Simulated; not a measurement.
The reference is RbCl in the rock salt structure (space group Fm-3m, No. 225; a = 6.6138 Å).

Level of theory: r2SCAN (PAW, scalar-relativistic without spin-orbit coupling).

For the base:

```
Property              Result
---------------  -----------
Volume per atom     36.16 Å³
Band gap             5.55 eV
Gap character    direct at Γ
```

Now apply this change: cell and atoms relaxed at a pressure of 100 GPa.

Question: Predict the new volume per atom.

Answer: The volume per atom falls by 20.05 Å³, from 36.16 Å³ to 16.11 Å³.

Question: What does the calculation give for the band gap after the change?

Answer: The band gap decreases by 3.20 eV, from 5.55 eV to 2.35 eV.

Question: Predict the new hole mass.

Answer: The hole mass comes out as 0.24 mₑ along k, 2.0 mₑ across (at X).

Question: What does the calculation give for the gap character after the change?

Answer: The gap character goes from direct at Γ to direct at X.

Load acts through the strain it causes; cell and atoms are relaxed under it. Effective masses come from finite differences of ±0.01 Å⁻¹. Along k means along the line from Γ to the band edge. No phonon test of stability was made. Competing high-pressure phases were not computed.
